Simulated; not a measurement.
## Amorphous silicon (Si$_{64}$)

The cell was made by melting and quenching with the CHGNet potential and then relaxed with DFT. The hot cell started wider than the set density and was brought back towards it in steps. It is the lowest in DFT energy of 2 quenches. It is a model cell: composition and starting density were chosen by hand, and all elements were melted together. No dispersion term was used. It was annealed in between by ab initio MD, 81 steps of 2.0 fs from 1045 K.

Level of theory: PBE, scalar-relativistic without spin-orbit coupling (plane waves to 420 eV, PAW). Geometry, pressure, stress and energy are those of the PBE run. Its sampling: a 2×2×2 Γ-centred mesh; Fermi-Dirac width 0.05 eV; no spin polarisation. The levels at the Fermi energy are partly filled. A closed spacing in one fast-quenched cell at PBE doesn't show the material to be a metal.

```yaml
number_of_atoms_in_the_cell: 64
Density (volume relaxed, without dispersion): 2.22 g/cm³
volume_per_atom: 141.5 bohr³
Pressure on a 2×2×2 Γ-centred mesh: 0.7 kbar
Largest force and stress component on that mesh (the relaxation ran on one k-point at (1/4, 1/4, 1/4)): 0.18 eV/Å and 0.3 GPa
Energy relative to silicon (lowest mix at this level among the phases computed, not always the ambient ones): 0.299 eV/atom
Gap on a 2×2×2 Γ-centred mesh (PBE): within the smearing (under twice its width)
```

Bonds are counted up to Si-Si 2.68 Å.

```
Quantity                                                Result
-----------------------  -------------------------------------
Mean coordination of Si   4.03 (2 with 3, 58 with 4, 4 with 5)
Mean Si-Si bond          2.395 Å (spread 0.062 Å, 129 counted)
Bond angle at Si                     mean 106.8°, spread 17.0°
```

Its density started from a set value of 2.17 g/cm³. Cooling (nominally 120 K/ps over its main leg) ran many orders faster than in experiment, which tends to leave more defects and strain. A cell of this size samples the disorder only roughly. Volume and shape were free in the relaxation. On a 2×2×2 Γ-centred mesh force components of up to 0.18 eV/Å stay, since the relaxation ran on one k-point at (1/4, 1/4, 1/4).
